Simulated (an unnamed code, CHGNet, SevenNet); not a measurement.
## LiNbO3 (R-3c, No. 167, 10 atoms in the cell; start mp-552588; high-temperature phase): properties by level of theory

```
level (code)         equilibrium lattice constant a (Å)  c axis length (Å)
-------------------  ----------------------------------  -----------------
CHGNet 0.3.0                                      5.260             13.981
CHGNet-r²SCAN                                     5.193             13.818
SevenNet-0                                        5.273             13.900
SevenNet-l3i5                                     5.270             13.902
PBE-D3(BJ) (unnamed code)                               5.181             13.699
```

Caveats: the relaxation could not lower the start's symmetry, so the cell can be a saddle point above a distorted one (CHGNet 0.3.0, CHGNet-r²SCAN, SevenNet-0, SevenNet-l3i5, PBE-D3(BJ)). The unnamed code's density-functional and Hartree–Fock values are scalar-relativistic unless marked +SOC, with PAW data made under PBE.

Static lattice: no zero-point or thermal effects.

A start named mp-… is a Materials Project structure, which need not be a measured phase.

The unnamed code is a first-principles code.
